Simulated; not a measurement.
Surface: alpha-Al2O3(0001), fully hydroxylated, (sqrt3 x sqrt3)R30 cell, 3 oxygen layers, lowest OH layer fixed; cell 8.3 x 8.3 Å at 120°; about 4 Å thick over its heavy atoms, 18 atoms held. Level of theory: PBE-D3(BJ) (plane waves to 420 eV, PAW). Sampling: 1x1x1 k points. The slab states were run without spin polarisation. A thicker slab, a larger cell or a denser mesh can move such energies by a tenth of an eV or more. Energies are static: no zero-point or thermal part. Relaxed states are local minima reached from one prepared geometry each.

End state of this step: H2O attacks the fragment of B2H6 (once exchanged) and H2 forms. Atoms near the product:

```csv
atom,x (Å),y (Å),z (Å)
O(2),-4.091,-1.310,6.192
O(4),-6.318,0.037,6.162
O(7),-4.025,1.277,6.152
H(48),-6.264,-3.041,7.097
H(50),-3.114,-1.278,6.236
H(52),-5.927,0.213,7.030
H(55),-4.525,2.110,6.196
H(56),-6.962,2.885,7.056
B(a0),-3.990,4.305,7.678
B(a1),-3.491,3.024,8.868
H(a2),-2.753,3.892,8.310
H(a3),-4.599,3.143,8.251
H(a5),-5.003,0.437,8.839
H(a6),-3.059,1.959,8.550
H(a7),-3.661,3.349,10.005
O(b0),-4.543,5.403,8.322
H(b1),-5.547,-0.019,9.096
H(b2),-4.436,6.200,7.738
```

Q: What energy does it take to move H2 into the gas, one a cell, with the surface relaxed behind it, and what are its closest contacts before it leaves?

A: 0.12 eV. Its closest contact to the surface is H(a5) to H(52) at 2.04 Å.
